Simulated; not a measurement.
Starting structure for HCl on the 1x1 (100) surface of rock-salt MgO (cut with top plane Mg + O), one in a 2x2 cell, started at the site 'top O'.

Host crystal: rock-salt MgO, with a band gap (PBE, scalar-relativistic without spin-orbit coupling).

```xyz
34
Lattice="6.0155 0.0000 0.0000 0.0000 6.0155 0.0000 0.0000 0.0000 25.5000" Properties=species:S:1:pos:R:3 pbc="T T T"
Mg     1.5039     1.5039     9.5840
Mg     1.5039     4.5116     9.5840
Mg     4.5116     1.5039     9.5840
Mg     4.5116     4.5116     9.5840
O      0.0000     0.0000     9.5346
O      0.0000     3.0078     9.5346
O      3.0078     0.0000     9.5346
O      3.0078     3.0078     9.5346
Mg     0.0000     0.0000    11.6812
Mg     0.0000     3.0078    11.6812
Mg     3.0078     0.0000    11.6812
Mg     3.0078     3.0078    11.6812
O      1.5039     1.5039    11.6908
O      1.5039     4.5116    11.6908
O      4.5116     1.5039    11.6908
O      4.5116     4.5116    11.6908
Mg     1.5039     1.5039    13.8188
Mg     1.5039     4.5116    13.8188
Mg     4.5116     1.5039    13.8188
Mg     4.5116     4.5116    13.8188
O      0.0000     0.0000    13.8092
O      0.0000     3.0078    13.8092
O      3.0078     0.0000    13.8092
O      3.0078     3.0078    13.8092
Mg     0.0000     0.0000    15.9160
Mg     0.0000     3.0078    15.9160
Mg     3.0078     0.0000    15.9160
Mg     3.0078     3.0078    15.9160
O      1.5039     1.5039    15.9654
O      1.5039     4.5116    15.9654
O      4.5116     1.5039    15.9654
O      4.5116     4.5116    15.9654
Cl     1.5039     1.5039    19.0054
H      2.7539     1.5039    18.7054
```

All values below come from PBE with D3(BJ) dispersion (plane waves to 420 eV, PAW).

Model: 34-atom slab, 6.4 Å thick at the start under the adsorbate (thin: gaps and levels are the slab's own), 3x3x1 mesh, Fermi-Dirac 0.01 eV, dipole correction, 16 atoms held, the rest relaxed; symmetry of the start imposed; no spin, no spin-orbit, no U. Held atoms (counted from 1): 1, 2, 3, 4, 5, 6, 7, 8, 9, 10, 11, 12, 13, 14, 15, 16.

**Question.** Which atoms move most when this structure relaxes, how far, and what energy is gained?

**Answer.** the energy falls by 1.02 eV; the adsorbate came apart. At the end it is bonded to 2 Mg + O. In D3-corrected PBE this state lies 0.09 eV over the lowest of the starts that converged ('bridge Mg-O (span 2.1 Å)', where the adsorbate came apart). Moves over a fifth of the largest (Å, atoms counted from 1):

```
atom     Δx    Δy     Δz
----  -----  ----  -----
H34   -1.40  0.00  -1.81
Cl33  -1.28  0.00  -0.71
```

Path of the relaxation:

| step | E − E_final (eV) |
|---|---|
| 1 | 1.021 |
| 5 | 0.867 |
| 10 | 0.523 |
| 14 | 0.277 |
| 18 | 0.257 |
| 22 | 0.227 |
| 27 | 0.008 |
| 31 | 0.000 |
